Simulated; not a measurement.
## A worked fit of the energy against the vacuum, with one run withheld: the (001) slab of Tl (cut from a parent of space group no. 194; 4 atoms in the cell)

```
CELL_PARAMETERS angstrom
      3.44962     0.00000     0.00000
     -1.72481     2.98746     0.00000
      0.00000     0.00000    38.25521
ATOMIC_POSITIONS crystal
  Tl 0.66667 0.33333 0.46403
  Tl 0.33333 0.66667 0.39210
  Tl 0.66667 0.33333 0.60790
  Tl 0.33333 0.66667 0.53597
```

Method of the run: PBE (plane waves, PAW).

Base settings: basis.ecutwfc = 30.9 Ry; kpoints.mp_grid.grid = 10 10 1; hamiltonian.xc = pbe; hamiltonian.pseudopotentials = {kind: paw} (the program's default PAW files); scf.occupations.method = gaussian; scf.occupations.width = 0.0073 Ry.

The last step of the ladder, which sets the zero, is vacuum between outermost atoms (Å) = 30.0.

The starting cell has typed, rounded lattice constants, without a prior relaxation at this level. The slab is cut from that crystal, and its faces are unrelaxed. Its lattice was rescaled by up to half a per cent.

The differences are negative here: closer images bind.

An empirical form: the interaction of two facing surfaces decays exponentially with the gap, by the tails of the wave functions or, on ionic faces, by the in-plane pattern of charges: ln|ΔF| = a + b·d. One k-point is taken across the vacuum.

```
vacuum (Å)  size of F less the last step's (meV/atom)  ln of it
----------  -----------------------------------------  --------
4.0                                             73.63     4.299
5.0                                             31.95     3.464
6.0                                             12.32     2.511
7.0                                                 ?         ?
8.0                                              1.42     0.351
```

Fit the line to the 4 rows given and predict the withheld one.

Means: x̄ = 5.7500, ȳ = 2.6562. Σ(x − x̄)(y − ȳ) = -8.704 and Σ(x − x̄)² = 8.750, so b = -0.9947 and a = ȳ − b·x̄ = 8.3757; the decay length is 1.01 Å. The largest residual of the fitted rows is 0.10. At x = 7.0 the line gives 1.413, that is 4.11 meV/atom. The run gave 4.36 meV/atom, a miss of 0.25 meV/atom (6 %). The table is a window of a longer ladder. The rows were chosen because the form fits them, the withheld one included, so this shows the method and is no test of the form.

Left out of this page: 7 runs of the series outside the window shown, repeating another row's setting, or not comparable.

Keys are those of the program.
